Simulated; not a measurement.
# What O on a Se site, symmetric start does to Bi2Se3

The parent structure is a 15-atom supercell of Bi$_{2}$Se$_{3}$ in the Bi2Te3 type structure (space group R-3m, No. 166; a = 4.1446 Å, c = 29.2658 Å (hexagonal axes)) at its relaxed geometry.

Modification: a neutral O on a Se site, symmetric start, atoms relaxed at fixed cell.

Method: r2SCAN+rVV10, PAW, 500 eV (scalar-relativistic without spin-orbit coupling). Settings: 3×4×4 k-points, 0.01 eV Fermi–Dirac smearing.

| quantity | base | changed | shift |
|---|---|---|---|
| pressure | 0.0 GPa | -1.7 GPa | -1.7 GPa |
| energy gained by relaxation | – | 0.74 eV | – |
| largest displacement of a host atom from its site in the perfect cell | – | 0.24 Å | – |
| mean distance from the defect site to its nearest host atoms | 3.08 Å | 2.84 Å | -0.24 Å |

Final structure:

```xyz
15
Lattice="2.0723 1.1964 9.7553 -6.2169 3.5893 0.0000 0.0000 -7.1787 0.0000" Properties=species:S:1:pos:R:3 pbc="T T T"
Bi    -4.0115     2.4697     1.7434
Bi    -0.1309    -4.7098     1.7443
Bi    -2.0720    -1.3478     1.7443
Bi    -4.2777     2.3160     8.0119
Bi    -0.0003    -4.6344     8.0110
Bi    -1.9414    -1.2724     8.0110
O     -2.0723    -3.5893     0.0000
Se    -4.1439    -0.0013     0.0000
Se    -0.0007     0.0013     0.0000
Se    -2.1858    -3.6549     6.4396
Se    -4.0328    -0.0644     6.4473
Se     0.0002     0.1290     6.4473
Se     0.1135    -2.3274     3.3156
Se    -2.0725     1.0674     3.3080
Se    -4.2564    -2.3285     3.3080
```

Other magnetic orders, which the real material may have, were not ruled out. The cell is small, so the values are those of an ordered compound at a high defect concentration; dilute-limit values will differ. The defect started on the symmetric site and kept its symmetry, so it may sit on a saddle. Starting moments died away, wholly or in part, for O on a Se site; another magnetic solution may exist. The defect cell is spin-polarised and ends with 0.0 μB.
